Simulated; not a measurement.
Consider this model of liquid or glassy (it is in mid-quench) Hf18O41Nb2. The frame is taken from the quench, at a set temperature of 2392 K (mean kinetic temperature of the ramp that ends there 2680 K), run with the CHGNet potential and a short-range wall. O atoms were pushed apart under 1.9 Å during the dynamics, to hinder bonds among them. The volume is set by the preparation, not predicted. It is a model cell: composition and starting density were chosen by hand, and all elements were melted together. The stretch lasted under a few ps.

```
Hf18Nb2O41
1.0
    9.25613     0.00000     0.00000
    0.00000     9.25613     0.00000
    0.00000     0.00000     9.25613
Hf O Nb
18 41 2
Cartesian
  1.20566   3.28250   8.57523
  4.44794   2.07738   5.23683
  3.08738   5.91433   8.24325
  2.01455   3.72138   2.39348
  8.05453   5.53474   2.56978
  0.22910   2.06724   4.91910
  1.09895   5.52440   5.57511
  7.50338   3.91761   7.09596
  4.90092   4.57435   2.85673
  7.99132   2.39526   1.53887
  0.02029   8.00552   8.80363
  2.80387   7.42826   2.57703
  5.48254   8.09874   4.63922
  3.79433   0.16453   8.79554
  6.71642   1.02520   7.84838
  2.30028   8.94404   5.75207
  8.11143   7.44131   6.00249
  4.77913   1.34878   1.97046
  3.96467   5.76886   1.21237
  1.95160   7.09064   0.03800
  8.49556   3.92628   3.47753
  5.66343   0.66103   3.83672
  4.77681   7.16207   8.27325
  0.43340   3.90766   6.67686
  6.20800   5.66417   1.98389
  5.97311   3.03159   1.87345
  0.55621   2.83402   1.74178
  7.75538   2.29168   6.34614
  2.06046   4.42093   0.65882
  5.67600   0.81378   0.20730
  2.75449   4.04788   7.68713
  1.56686   9.10440   3.02649
  1.95563   0.21151   7.76787
  3.38665   2.03821   0.54297
  8.29802   4.61091   0.71786
  0.04623   6.57352   7.13332
  7.38960   7.98296   3.79616
  8.99730   6.48130   4.51425
  3.47186   8.41690   4.13512
  5.65810   2.44346   6.80349
  4.32632   0.30757   6.67739
  5.84521   4.42798   8.30836
  8.62011   0.15796   1.04712
  2.51770   7.04998   6.37212
  3.99593   8.77322   1.53976
  9.17654   7.25832   1.59833
  7.02096   5.43764   5.77138
  0.28965   8.94704   5.36296
  8.73409   2.13404   8.80786
  2.29707   1.47350   5.23627
  6.39535   8.64686   6.24603
  3.56150   2.64398   3.35652
  2.19392   5.90709   3.67808
  5.21443   3.87181   4.55504
  7.44208   6.85282   8.59983
  1.37193   3.73590   4.30545
  8.07980   1.47920   3.46715
  4.74773   6.44335   3.65205
  8.38496   9.03238   7.46863
  9.03628   8.72451   2.93825
  5.92732   6.00886   9.25019
```

All values below come from PBE, scalar-relativistic without spin-orbit coupling (plane waves to 420 eV, PAW). Sampling: the zone centre alone; Fermi-Dirac width 0.1 eV; no spin polarisation.

Question: What static pressure (without the ions' kinetic part) does the frame have on this sampling and cutoff?

Answer: 3.99 GPa

Question: Which atoms bear the largest forces, and how large is the r.m.s. force component?

Answer: O28 (6.94 eV/Å along [0.57, -0.64, -0.52]), Hf8 (6.51 eV/Å along [-0.35, 0.93, -0.07]), Hf15 (6.22 eV/Å along [0.41, -0.23, -0.88]), Hf17 (4.79 eV/Å along [-0.87, 0.44, -0.21]), O50 (4.72 eV/Å along [-0.05, 0.99, -0.10]), Hf4 (4.71 eV/Å along [0.41, 0.08, 0.91]), Hf14 (4.38 eV/Å along [-0.85, -0.10, -0.51]), O44 (4.31 eV/Å along [0.01, -0.96, 0.28]). The r.m.s. component is 1.72 eV/Å.
